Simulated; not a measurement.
## Bader charge of Sn (e)

Cell A: Sn (white tin, I4₁/amd), 2 atoms in the cell, k-point mesh 22×22×22 on the run's own vectors. Conventional cell: a = 5.863 Å, b = 5.863 Å, c = 3.168 Å, α = 90.00°, β = 90.00°, γ = 90.00°.

Cell B: SnO (P4/nmm), 4 atoms in the cell; metallic (partly filled levels) with PBE, k-point mesh 10×10×8 on the run's own vectors. Conventional cell: a = b = 3.8369 Å, c = 4.7605 Å, α = β = γ = 90.00°.

Computed with an electronic-structure code (plane waves, PAW), the program's default PAW set, cutoff 420 eV, 500 eV for r2SCAN. The structures are at rest with PBE+D3(BJ); other levels are single points on them. Neutral cells; Fermi-Dirac smearing of at most 0.10 eV in the solids, energies taken to zero width. The lattices are those relaxed with PBE+D3(BJ), so at other levels the solids can be strained, which adds to the spread. The runs are scalar-relativistic, without spin-orbit coupling. A dispersion term ran beside these levels; it doesn't touch the electrons. Electrons of density maxima off the nuclei are shared among the atoms. Mean over the atoms, with the range where they differ; positive means electrons lost.

| cell | PBE | r2SCAN |
|---|---|---|
| A | 0.00 | 0.00 |
| B | 1.27 | (withheld) |

Q: Complete the blanks.

A: 
- B, r2SCAN: 1.33

The program is a first-principles code.
